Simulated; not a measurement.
Worked example: relaxation of the atoms of Ti2N (I4_1/amd, lowered to Imm2 by moving one atom; 6 atoms in the cell).

Method of the run: LDA (PW92), default PAW files made with PBE (plane waves).

The change in words: one atom moved by 0.15 angstrom; relax: default → atoms; relax.f_tol: default → 0.02 eV/Å. Reference geometry:
```yaml
crystal:
  lattice:
    - [-2.07492, 2.07492, 4.44058]
    - [2.07492, -2.07492, 4.44058]
    - [2.07492, 2.07492, -4.44058]
  atoms:
    - { symbol: Ti, position: [0.98183, 0.48183, 0.50000] }
    - { symbol: Ti, position: [0.23183, 0.23183, 0.00000] }
    - { symbol: Ti, position: [0.76817, 0.76817, 0.00000] }
    - { symbol: Ti, position: [0.51817, 0.01817, 0.50000] }
    - { symbol: N, position: [0.75000, 0.25000, 0.50000] }
    - { symbol: N, position: [0.00000, 0.00000, 0.00000] }
```

Reference input (self-consistent single point, DFT, LDA (PW92), plane waves, default PAW files made with PBE): basis.ecutwfc = 30.9 Ry; kpoints.mp_grid.grid = 9 9 9; hamiltonian.xc = lda; hamiltonian.pseudopotentials = {kind: paw} (the program's default PAW files); scf.occupations.method = fermi_dirac; scf.occupations.width = 0.0073 Ry. This run's input differs from it in these lines:

```diff
@@ -7,3 +7,3 @@
   atoms:
-    - { symbol: Ti, position: [0.98183000, 0.48183000, 0.50000000] }
+    - { symbol: Ti, position: [0.99872000, 0.49872000, 0.50000000] }
     - { symbol: Ti, position: [0.23183000, 0.23183000, 0.00000000] }
@@ -22,2 +22,4 @@
   occupations: { method: fermi_dirac, width: 0.0073 Ry }
+relax:
+  f_tol: 0.02
 output:
```

Output, abridged:

```
   [... SCF lines of the steps left out ...]
relax step   1: F+E_penalty+E_count = -10557.66445973 eV  Δ(F+E_penalty+E_count) = +0.000e0 eV  max|allowed force component| = 2.009e0 eV/Å  Δτ_max = 0.0000 Å  (6 SCF iters, dr2 threshold 1.00e-5 eV, accepted)
relax step   2: F+E_penalty+E_count = -10557.86466013 eV  Δ(F+E_penalty+E_count) = -2.002e-1 eV  max|allowed force component| = 4.125e-1 eV/Å  Δτ_max = 0.1290 Å  (6 SCF iters, dr2 threshold 1.00e-4 eV, accepted)
relax step   3: F+E_penalty+E_count = -10557.87683851 eV  Δ(F+E_penalty+E_count) = -1.218e-2 eV  max|allowed force component| = 2.099e-2 eV/Å  Δτ_max = 0.0236 Å  (6 SCF iters, dr2 threshold 1.06e-5 eV, accepted)
relax step   4: F+E_penalty+E_count = -10557.87687033 eV  Δ(F+E_penalty+E_count) = -3.182e-5 eV  max|allowed force component| = 2.236e-3 eV/Å  Δτ_max = 0.0015 Å  (6 SCF iters, accepted)
the relaxation is at rest under the 4 symmetry operations that the run kept from its start: a minimum is not shown …
Free energy (F): -10557.876870 eV
Internal energy: -10557.791435 eV  (E = F + TS)
E sigma→0 (E₀):  -10557.834153 eV
Entropy (-TS):   -0.085435 eV (-14.239 meV/atom)
Fermi energy:    13.754968 eV
--- Forces (eV/Å), atoms counted from 1 ---
  atom   1  Ti     0.00000000     0.00000000    -0.00027177
  atom   2  Ti     0.00000000     0.00000000    -0.00143076
  atom   3  Ti     0.00000000     0.00000000    -0.00061637
  atom   4  Ti     0.00000000     0.00000000     0.00223604
  atom   5  N      0.00000000     0.00000000    -0.00031016
   [... lines left out ...]
    - { symbol: Ti, position: [0.2316387135118111, 0.2316387135118111, 0.0] }
    - { symbol: Ti, position: [0.7740043398260181, 0.7740043398260181, 0.0] }
    - { symbol: Ti, position: [0.5239859654030014, 0.023985965403001377, 0.5] }
    - { symbol: N, position: [0.7528131521473844, 0.2528131521473844, 0.5] }
    - { symbol: N, position: [0.0028164789167192178, 0.0028164789167192178, 0.0] }
```

The run converged.  The full log also holds: “iter 5 did not close the SCF: its close was put off for the readings that it lacked (scf_convergence_deferred on its scf_iter line)”. The full log also holds: “iter 4 did not close the SCF: its close was put off for the readings that it lacked (scf_convergence_deferred on its scf_iter line)”.

Summary of the result:
```
Property                                                  Value
-----------------------------------------------  --------------
Free energy E − TS (on the zero of these files)  -10557.8769 eV
Fermi level (on the code's own zero)                   13.75 eV
Pressure                                             -10.51 GPa
Largest force (vector length)                        0.002 eV/Å
Relaxation steps                                              4
```

The starting cell comes from a database of computed structures (which also holds hypothetical and non-ambient phases and stackings), without a prior relaxation at this level. Its lattice was rescaled by up to half a per cent. For this run, on top of that: one atom moved by 0.15 angstrom. Spin polarisation is off, so a magnetic state, if there is one, cannot be reached. The relaxation keeps the symmetry of its start, so its end need not be a minimum. The program's pressure includes its estimate of the finite-basis (Pulay) stress.

Cost on one core of a shared machine: roughly 2 min.

Keys are those of the program.
